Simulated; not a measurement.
## Cd under a change: tensor shear ε_xz = +0.29 %

The reference is Cd in the hcp (Mg type) structure (space group P6_3/mmc, No. 194; a = 3.029 Å, c = 5.759 Å; relaxed with 0.1 eV smearing). Axes: x lies along a and z along c of the hexagonal cell.

One thing is altered: tensor shear ε_xz = +0.29 % (engineering shear γ = 0.0058); the atoms relax in the strained cell.

All numbers come from an electronic-structure code, PBE, PAW, cutoff 420 eV, scalar-relativistic without spin-orbit coupling. k-mesh 22×22×10 (Γ-centred); smearing 0.1 eV (Fermi–Dirac).

```json
[
 {"quantity": "space group", "base": "P6_3/mmc (No. 194)", "changed": "C2/c (No. 15)", "shift": "–"},
 {"quantity": "shortest interatomic distance", "base": "302.9 pm", "changed": "302.9 pm", "shift": "0.0 pm"},
 {"quantity": "energy relative to the base (free energy F)", "base": "0 meV/atom", "changed": "0.0 meV/atom", "shift": "0.0 meV/atom"},
 {"quantity": "pressure (mean of the normal stresses, compression positive)", "base": "0.0 GPa", "changed": "0.0 GPa", "shift": "0.0 GPa"},
 {"quantity": "band gap", "base": "zero", "changed": "zero", "shift": "–"},
 {"quantity": "stress (xx, yy, zz, yz, xz, xy; compression positive)", "base": "–", "changed": "(0.0, 0.0, 0.0, 0.0, -0.1, 0.0) GPa", "shift": "–"}
]
```

Final structure:

```yaml
crystal:
  lattice:
    - [3.02943, 0.00000, 0.00879]
    - [-1.51472, 2.62357, -0.00439]
    - [0.01670, 0.00000, 5.75892]
  atoms:
    - { symbol: Cd, position: [0.66667, 0.33333, 0.75000] }
    - { symbol: Cd, position: [0.33333, 0.66667, 0.25000] }
```

Cost of the whole job for the changed cell (relaxation, final SCF and bands): very roughly 70 core-seconds.

Stability against distortions was not tested.
